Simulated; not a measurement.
Consider the following.

End structure of a 2x2 cell of the 1x1 (0001) surface of hexagonal La2O3 (cut with top plane O), relaxed from a rattled start:

```xyz
40
Lattice="7.8813 0.0000 0.0000 -3.9407 6.8254 0.0000 0.0000 0.0000 30.0000" Properties=species:S:1:pos:R:3 pbc="T T T"
O      1.9703     1.1376     9.7632
O      0.0000     4.5503     9.7632
O      5.9110     1.1376     9.7632
O      3.9407     4.5503     9.7632
La     0.0000     2.2751    10.3806
La    -1.9703     5.6879    10.3806
La     3.9407     2.2751    10.3806
La     1.9703     5.6879    10.3806
O      0.0000     0.0000    11.9168
O     -1.9703     3.4127    11.9168
O      3.9407     0.0000    11.9168
O      1.9703     3.4127    11.9168
La     1.9703     1.1376    13.4354
La     0.0000     4.5503    13.4354
La     5.9110     1.1376    13.4354
La     3.9407     4.5503    13.4354
O      0.0000     2.2751    14.1016
O     -1.9703     5.6879    14.1016
O      3.9407     2.2751    14.1016
O      1.9703     5.6879    14.1016
O      1.9706     1.1375    15.8974
O      0.0000     4.5503    15.8967
O      5.9109     1.1376    15.8972
O      3.9408     4.5502    15.8981
La     0.0000     2.2754    16.5634
La    -1.9697     5.6879    16.5633
La     3.9408     2.2749    16.5635
La     1.9702     5.6879    16.5634
O     -0.0004     0.0012    18.0814
O     -1.9687     3.4124    18.0805
O      3.9407    -0.0009    18.0799
O      1.9689     3.4129    18.0805
La     1.9696     1.1375    19.6214
La    -0.0002     4.5500    19.6216
La     5.9114     1.1375    19.6214
La     3.9403     4.5505    19.6212
O      0.0000     2.2751    20.2390
O     -1.9708     5.6878    20.2377
O      3.9404     2.2752    20.2366
O      1.9704     5.6878    20.2379
```

Set-up: 40 atoms, 10.5 Å thick at the start; mesh 3x3x1; 0.01 eV smearing; dipole correction on; 20 atoms held, the rest relaxed; no spin, no spin-orbit, no U.

Problem. What highest filled level below the top vacuum level does PBE give?

Solution. 5.55 eV

Problem. Estimate the gap of the slab on its k-mesh that PBE returns for this input.

Solution. 4.04 eV
